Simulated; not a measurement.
```yaml
crystal:
  lattice:
    - [0.00000, 4.01905, 0.00000]
    - [0.00000, 0.00000, 11.33056]
    - [11.74998, 0.00000, 0.00000]
  atoms:
    - { symbol: Sb, position: [0.75000, 0.03871, 0.15075] }
    - { symbol: Bi, position: [0.25000, 0.96483, 0.84133] }
    - { symbol: Sb, position: [0.25000, 0.53871, 0.34925] }
    - { symbol: Bi, position: [0.75000, 0.46483, 0.65867] }
    - { symbol: Sb, position: [0.25000, 0.33185, 0.02199] }
    - { symbol: Sb, position: [0.75000, 0.67706, 0.97838] }
    - { symbol: Sb, position: [0.75000, 0.83185, 0.47801] }
    - { symbol: Sb, position: [0.25000, 0.17706, 0.52162] }
    - { symbol: Se, position: [0.75000, 0.13460, 0.94637] }
    - { symbol: Se, position: [0.25000, 0.86388, 0.05473] }
    - { symbol: Se, position: [0.25000, 0.63460, 0.55363] }
    - { symbol: Se, position: [0.75000, 0.36388, 0.44527] }
    - { symbol: Se, position: [0.25000, 0.19565, 0.21561] }
    - { symbol: Se, position: [0.75000, 0.79574, 0.77871] }
    - { symbol: Se, position: [0.75000, 0.69565, 0.28439] }
    - { symbol: Se, position: [0.25000, 0.29574, 0.72129] }
    - { symbol: Se, position: [0.75000, 0.05125, 0.62505] }
    - { symbol: Se, position: [0.25000, 0.94644, 0.37004] }
    - { symbol: Se, position: [0.25000, 0.55125, 0.87495] }
    - { symbol: Se, position: [0.75000, 0.44644, 0.12996] }
```

Values marked by level come from PBE+D3(BJ) (plane waves to 420 eV, PAW); PBE+D3(BJ) with spin-orbit coupling (plane waves to 420 eV, PAW). Geometries and values that name no level are of the first. Values not marked SOC have no spin–orbit coupling. Its k-point mesh 6×2×2, Fermi–Dirac width 0.01 eV.

Question: Give the composition and order of this alloy cell, and its volume, bond lengths and gap.

Answer: A 20-atom cell of (Sb,Bi)2Se3 started in the stibnite structure, site fractions Sb 0.750, Bi 0.250, short-range order -0.07 in the first shell of the mixed sites (0 is random, a negative value favours unlike neighbours), space group Pmn2_1 at the end, an ordered arrangement that its symmetry holds.
- volume per atom: 26.75 Å³
- Sb–Se bonds: 2.879 Å on average, from 2.636 to 3.134 (32)
- Bi–Se bonds: 2.917 Å on average, from 2.756 to 3.043 (10)
- check of the structure type: not passed: over a tenth of the atoms count other neighbours than the ideal type within 1.2 times their shortest bond (scaled by covalent radii), so no mixing enthalpy is given
- PBE gap over the mesh and a search of the zone: 0.78 eV (0.92 eV on the mesh alone)
- PBE+SOC gap over the mesh and listed points alone, with no search of the zone: 0.73 eV, so the true gap at this level may be smaller; compare it with the PBE gap on the mesh, not with the searched one
